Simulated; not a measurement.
Model: beta-cristobalite SiO2(100) with geminal silanols, 2x2 cell, lowest Si atoms H-capped and held; cell 10.3 x 10.3 Å; in-plane lattice constant set by hand; about 5 Å thick over the host's atoms, 20 atoms held. Method: PBE-D3(BJ) (plane waves to 420 eV, PAW). Sampling: 1x1x1 k points. The slab states were run without spin polarisation. A thicker slab, a larger cell or a denser mesh can move such energies by a tenth of an eV or more. Barriers come from a climbing-image nudged elastic band between relaxed ends, or a saddle search from its top (force threshold 0.05 eV/Å), without zero-point or thermal terms. The ends were relaxed from one prepared geometry each.

Consider this step: BH3 exchanges a ligand with a surface O-H group and H2 forms.

Top of the path, atoms near the reaction:

```csv
atom,x (Å),y (Å),z (Å)
Si(1),-0.056,5.533,5.679
Si(3),5.170,5.585,5.749
O(15),0.537,6.763,4.819
O(18),4.871,4.281,4.803
O(19),5.701,6.863,4.876
O(36),1.548,10.215,6.567
H(37),1.662,9.293,6.872
O(40),1.320,5.224,6.744
H(41),1.739,4.343,6.708
O(48),6.502,5.236,6.701
H(49),6.298,4.741,7.510
O(50),3.847,5.881,6.610
H(51),2.092,5.908,6.781
B(a0),3.546,7.160,7.433
H(a1),2.376,7.498,7.093
H(a2),4.302,8.077,7.147
H(a3),3.552,6.893,8.620
```

A partial Hessian moves only the atoms 3, 40, 50, 51, a0, a1, a2, a3; the rest stay at rest.

Problem. What modes does it give at the top, and is this a first-order saddle within these atoms?

Solution. 374i, 134, 170, 199, 229, 261, 330, 491, 622, 639, 656, 780, 885, 923, 951, 1022, 1116, 1143, 1199, 1224, 2112, 2378, 2430, 2720 cm^-1. One clearly imaginary mode, so it is.

Problem. At the start the same atoms give 94, 132, 166, 195, 219, 245, 361, 593, 642, 666, 701, 804, 869, 920, 948, 1034, 1120, 1136, 1155, 1257, 2377, 2418, 2486, 2870 cm^-1. What is the zero-point correction to the barrier, and the harmonic (Vineyard) prefactor?

Solution. Zero-point correction -0.05 eV, half the sum of the real modes at the top less that at the start, which turns the barrier of 0.87 eV into 0.82 eV. Prefactor about 4e+12 per second, the product of the start's frequencies over that of the top's real ones, within this small set of atoms; it goes with the uncorrected barrier, not with the corrected one.

Here BH3 is the monomer. The cristobalite slab is an idealised model of a hydroxylated silica surface, not a relaxed bulk phase.
